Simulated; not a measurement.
Consider the following.

```yaml
crystal:
  lattice:
    - [0.00000, 1.90016, 1.90016]
    - [1.90016, 0.00000, 1.90016]
    - [1.90016, 1.90016, 0.00000]
  atoms:
    - { symbol: Li, position: [0.00000, 0.00000, 0.00000] }
```

All values below come from PBEsol, DFPT electron-phonon coupling, linearised Boltzmann equation (plane waves, PAW, scalar-relativistic). Condition of this run: hydrostatic pressure 10 GPa (the target of the relaxation). Geometry: relaxed with this functional, without spin-orbit coupling, then loaded as said.

Q: Estimate the phonon-limited resistivity at 300 K, by direction if it differs.

A: 15.6 μΩ·cm.

Q: And the electrons' mean free path at that temperature?

A: 5.4 nm, weighted by the current that each state carries. Wires not much wider than this gain resistivity from their walls.

A metal at this level (no band gap). Only scattering by harmonic phonons is included (no impurities, grain boundaries, electron-electron scattering or thermal expansion). Spin-orbit coupling is left out. The squared frequency of the phonon mode least converged on the k mesh is uncertain by 16 %. Halving the electron mesh (36x36x36) moves the resistivity by up to 1 % at 300 K, the mean free path by up to 5 %. Smearing 0.20 eV; phonons on a 6x6x6 q mesh, which this run doesn't test.

Li (Fm-3m) is not the form stable at room temperature and pressure; it is a metastable, high-pressure, high- or low-temperature or hypothetical form.
